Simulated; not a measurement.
A structure of Li(Nb,Ta)O3 alloy cell Li4NbTa3O12 (LiNbO3 type start) off equilibrium:

```
CELL_PARAMETERS angstrom
     -0.00011    -6.01456    -4.67788
     -5.20874     3.00727    -4.67799
      5.20871     3.00737    -4.67788
ATOMIC_POSITIONS crystal
  Li 0.77768 0.77712 0.27835
  Li 0.78151 0.27960 0.77774
  Li 0.27957 0.78117 0.78022
  Li 0.27884 0.27971 0.28007
  Li 0.28022 0.28117 0.77957
  Li 0.27774 0.77960 0.28151
  Li 0.77835 0.27712 0.27768
  Li 0.78007 0.77971 0.77884
  Nb 0.49764 0.50056 0.99853
  Ta 0.49480 0.99405 0.49792
  Ta 0.99445 0.49482 0.49411
  Ta 0.99749 0.99535 0.99393
  Ta 0.99411 0.99482 0.49445
  Ta 0.99792 0.49405 0.99480
  Nb 0.49853 0.00056 0.99764
  Ta 0.49393 0.49535 0.49749
  O  0.73564 0.03662 0.41898
  O  0.73680 0.54034 0.91880
  O  0.23501 0.03862 0.91626
  O  0.23581 0.53546 0.41824
  O  0.91970 0.73588 0.53613
  O  0.91769 0.23598 0.03573
  O  0.41475 0.73546 0.04123
  O  0.42024 0.23570 0.53877
  O  0.03824 0.92042 0.23559
  O  0.03610 0.41980 0.73552
  O  0.53782 0.91470 0.73509
  O  0.53881 0.41704 0.23699
  O  0.03613 0.23588 0.41970
  O  0.03877 0.73570 0.92024
  O  0.54123 0.23546 0.91475
  O  0.53573 0.73598 0.41769
  O  0.23552 0.91980 0.53610
  O  0.23509 0.41470 0.03782
  O  0.73699 0.91704 0.03881
  O  0.73559 0.42042 0.53824
  O  0.91824 0.03545 0.73581
  O  0.91899 0.53662 0.23564
  O  0.41880 0.04034 0.23680
  O  0.41626 0.53862 0.73501
```

These are PBE (plane waves to 420 eV, PAW) values and carry that method's errors. Scalar-relativistic, without spin–orbit coupling; the runs are not spin-polarised. Its k-point mesh 3×3×3, Fermi–Dirac width 0.01 eV.

Question: What forces act on the atoms (eV/Å, in the order given), and what is the pressure?

Answer: 
```tsv
atom	Fx	Fy	Fz
Li1	0.012	0.002	-0.014
Li2	0.007	-0.001	0.016
Li3	0.005	-0.016	0.002
Li4	-0.017	0.017	0.016
Li5	0.016	0.004	0.002
Li6	0.004	-0.006	0.016
Li7	0.004	-0.012	-0.014
Li8	-0.023	0.006	0.016
Nb9	-0.029	0.084	-0.257
Ta10	0.038	-0.054	-0.132
Ta11	-0.018	0.002	-0.081
Ta12	-0.006	0.008	-0.133
Ta13	-0.011	0.014	-0.081
Ta14	0.066	-0.006	-0.132
Nb15	-0.087	-0.017	-0.257
Ta16	-0.010	0.002	-0.133
O17	-0.020	0.142	0.054
O18	0.107	0.508	0.274
O19	0.065	-0.087	-0.154
O20	-0.024	0.072	0.003
O21	0.099	-0.029	0.031
O22	0.107	-0.038	0.037
O23	0.194	-0.371	0.116
O24	0.107	-0.037	0.048
O25	-0.114	-0.078	0.057
O26	-0.038	-0.065	-0.006
O27	0.031	0.105	-0.146
O28	-0.499	-0.152	0.268
O29	0.074	-0.071	0.031
O30	0.085	-0.074	0.048
O31	0.418	0.018	0.116
O32	0.087	-0.073	0.037
O33	0.037	0.065	-0.006
O34	-0.076	-0.079	-0.146
O35	-0.118	0.508	0.268
O36	0.011	0.137	0.057
O37	-0.074	-0.015	0.003
O38	-0.133	-0.053	0.054
O39	-0.386	-0.347	0.274
O40	0.108	-0.013	-0.154
```

Pressure: -2.19 GPa.
